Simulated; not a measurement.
Given:

```xyz
2
Lattice="0.0000 2.2982 2.4281 2.4281 0.0000 2.4281 2.4281 2.2982 0.0000" Properties=species:S:1:pos:R:3 pbc="T T T"
Y      0.0000     0.0000     0.0000
N      2.4281     2.2982     2.4281
```

No spin polarisation.

All numbers come from PBEsol, scalar-relativistic without spin-orbit coupling. Settings: 12×12×12 k-points, 0.05 eV Fermi–Dirac smearing.

Q: What is the computed space group?

A: I4/mmm (No. 139).

Q: What pressure (mean of the normal stresses, compression positive) does the calculation give?

A: 11.9 GPa.

Q: Estimate the band gap.

A: Zero.

A case with no gap was solved on a k-mesh chosen for an insulator, which is coarse for it. The cells carry an imposed strain or load. Stability against distortions was not tested. The final runs are not spin-polarised. The cell was made from YN in the rock salt structure (space group Fm-3m, No. 225) by this change: uniaxial strain ε_yy = −5.35 %. A zero or small gap of YN can be the functional's error rather than a property of the material.
